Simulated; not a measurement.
Consider the surface energy of the Ta2ZnC(0001) slab, the mean of its two faces. Reaction: 2 Ta2ZnC (P6₃/mmc) → cell A.

Cell A: a slab of Ta2ZnC (P6₃/mmc) cut along (0001), 8 atoms, hexagonal cell of 3.12 Å (8.4 Å²), symmetry P3m1, 11.4 Å thick under 16 Å of vacuum, in-plane vectors held at the crystal's; planes from bottom to top: (Zn | Ta | C | Ta) × 2, its two faces unlike (dipole correction applied); all atoms within 0.5 Å of the crystal's sites, so no reconstruction; the host is a structure built by hand that this text hasn't matched to a measured one; spin state with PBE: run without spin, k-point mesh 17×17×1.
```
Ta2ZnC
1.0
    3.12162     0.00000     0.00000
   -1.56081     2.70340     0.00000
    0.00000     0.00000    27.47369
Zn Ta C
2 4 2
Direct
  0.33333   0.66667   0.54064
  0.66667   0.33333   0.29320
  0.33333   0.66667   0.70921
  0.66667   0.33333   0.46039
  0.66667   0.33333   0.62115
  0.33333   0.66667   0.37166
  0.00000   0.00000   0.66558
  0.00000   0.00000   0.41610
```

Reference: Ta2ZnC (P6₃/mmc), 8 atoms in the cell, a perfect crystal on lattice vectors that match the other cells'; this is a structure built by hand that this text hasn't matched to a measured one, k-point mesh 17×17×4 on the run's own vectors.

Computed with an electronic-structure code (plane waves, PAW), the program's default PAW set, cutoff 420 eV, 500 eV for r2SCAN. The structures are at rest with PBE, within the held lattices; other levels are single points on them. Neutral cells; Fermi-Dirac smearing of at most 0.10 eV in the solids, energies taken to zero width. The lattices are those relaxed with PBE, so at other levels the solids can be strained, which adds to the spread. A dispersion term (D3(BJ), or D4 for r2SCAN) was computed beside these levels and is taken off wherever the name lacks it. Nuclei at rest; no vibrational terms. The structures are the rest points that the relaxations reached, not proven lowest. Spin-orbit coupling is left out. Values are for these cell sizes.

Task: What is the computed value (r2SCAN)?

Result: 1.96 J/m², for 2 Ta2ZnC (P6₃/mmc) → cell A.

Task: What do the other levels give, and how wide is the spread?

Result: 
```
Method  value (J/m²)  less r2SCAN
------  ------------  -----------
PBE             1.79        -0.17
```

The levels span 0.17 J/m², from PBE (1.79) to r2SCAN (1.96).

The program is a first-principles code.
